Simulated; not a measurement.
```xyz
48
Lattice="4.0460 0.0000 0.0000 -2.0230 3.5040 0.0000 0.0000 0.0000 79.5351" Properties=species:S:1:pos:R:3 pbc="T T T"
Al     0.0000     0.0000     0.0017
As     0.0000     0.0000     2.4897
Al     0.0000     4.6720     3.3166
As     0.0000     4.6720     5.7965
Al     0.0000     2.3360     6.6243
As     0.0000     2.3360     9.1042
Al     0.0000     0.0000     9.9384
As     0.0000     0.0000    12.4256
Al     0.0000     2.3360    13.2587
As     0.0000     2.3360    15.7459
Al     0.0000     0.0000    16.5726
As     0.0000     0.0000    19.0518
Al     0.0000     4.6720    19.8859
As     0.0000     4.6720    22.3740
Al     0.0000     0.0000    23.2005
As     0.0000     0.0000    25.6794
Al     0.0000     2.3360    26.5134
As     0.0000     2.3360    29.0014
Al     0.0000     0.0000    29.8283
As     0.0000     0.0000    32.3082
Al     0.0000     4.6720    33.1360
As     0.0000     4.6720    35.6159
Al     0.0000     2.3360    36.4501
As     0.0000     2.3360    38.9373
Al     0.0000     4.6720    39.7704
As     0.0000     4.6720    42.2576
Al     0.0000     2.3360    43.0843
As     0.0000     2.3360    45.5635
Al     0.0000     0.0000    46.3976
As     0.0000     0.0000    48.8857
Al     0.0000     2.3360    49.7122
As     0.0000     2.3360    52.1911
Al     0.0000     4.6720    53.0251
As     0.0000     4.6720    55.5131
Al     0.0000     2.3360    56.3400
As     0.0000     2.3360    58.8199
Al     0.0000     0.0000    59.6477
As     0.0000     0.0000    62.1276
Al     0.0000     4.6720    62.9618
As     0.0000     4.6720    65.4490
Al     0.0000     0.0000    66.2821
As     0.0000     0.0000    68.7693
Al     0.0000     4.6720    69.5960
As     0.0000     4.6720    72.0752
Al     0.0000     2.3360    72.9093
As     0.0000     2.3360    75.3974
Al     0.0000     4.6720    76.2239
As     0.0000     4.6720    78.7028
```

The numbers are results of PBE (plane waves to 420 eV, PAW), not measurements. Spin–orbit coupling is left out; PBE gaps are too small against experiment. Its k-point mesh 9×9×1, Fermi–Dirac width 0.01 eV.

Q: Which polytype is this, and how does it compare with the cubic form?

A: AlAs 24R (hcchhchc), stacking ACBABACABACBCBABCBACACBC, hexagonality 50 %, space group R3m (a stacking that need not occur in nature); +2.5 meV/atom against 3C, layer spacing over a = 0.8191 (ideal 0.8165).
